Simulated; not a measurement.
Base system: In$_{2}$HgTe$_{4}$ (space group I-4, No. 82; a = 6.231 Å, c = 12.405 Å).

The values are results of Kohn–Sham DFT with the PBEsol functional, run with PAW and 420 eV plane waves, no spin-orbit coupling, not measurements.

Before the change:

| Quantity | Value |
|---|---|
| Valence-band top at Γ | 0.00, 0.00, -0.28 eV |

The change: the cell is scaled by 0.9775 in all directions, atoms relaxed at fixed cell.

Q: What happens to the energy relative to the base, valence-band top at Γ and mean gap deformation potential ΔEg/Δln V?

A: The energy goes up by 15 meV/atom; the valence-band top at Γ (three highest levels, from the VBM) becomes 0.00, 0.00, -0.44 eV (base: 0.00, 0.00, -0.28 eV); the mean gap deformation potential ΔEg/Δln V amounts to +0.3 eV.

With Hg and Te present, leaving out spin-orbit coupling can change the band edges. The cells carry an imposed strain or load. No phonon test of stability was made.
